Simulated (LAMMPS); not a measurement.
Liquid SiC, melted from zinc blende, in cells of three sizes at 3190 K and zero pressure.

Computed with classical MD, pair style tersoff, file SiCGe.tersoff (SiCGe.tersoff-Si(D)-C) (LAMMPS).

| atoms | volume | first peak of g(r), C-Si | D(Si) | rough cost (core-seconds per simulated ps) |
|---|---|---|---|---|
| 64 | 14.49 ± 0.08 Å³/atom | 1.86 Å, height 3.3 | (3.8 ± 0.8) × 10^-6 cm²/s | 0.28 |
| 216 | 14.7 ± 0.1 Å³/atom | 1.87 Å, height 3.6 | (3.6 ± 0.3) × 10^-6 cm²/s | 1.0 |
| 1000 | 14.42 ± 0.02 Å³/atom | 1.86 Å, height 3.2 | (5.1 ± 0.5) × 10^-6 cm²/s | 3 |

Periodic images slow diffusion in small cells, by a term that falls as 1/L. The rows don't isolate this effect: the 1000-atom cell settled for 10 ps and ran 60 ps for D, the smaller ones 40 and 240 ps. At 1000 atoms the mean square displacement still grew more slowly than linearly with time, so the higher D there can come from the shorter run as well as from size. The volumes, too, can depend on how long this slow liquid has settled. Costs are rough.

Caution: at ambient pressure real SiC sublimes or decomposes before or as it melts, so this liquid is the model's.

Caution: a run this short can hold a crystal over, or a liquid under, the potential's own melting point, which these runs don't give.

Errors of D are the spread over four groups of atoms in one run, so they can miss differences between independent runs.

Errors shown are sampling errors alone.
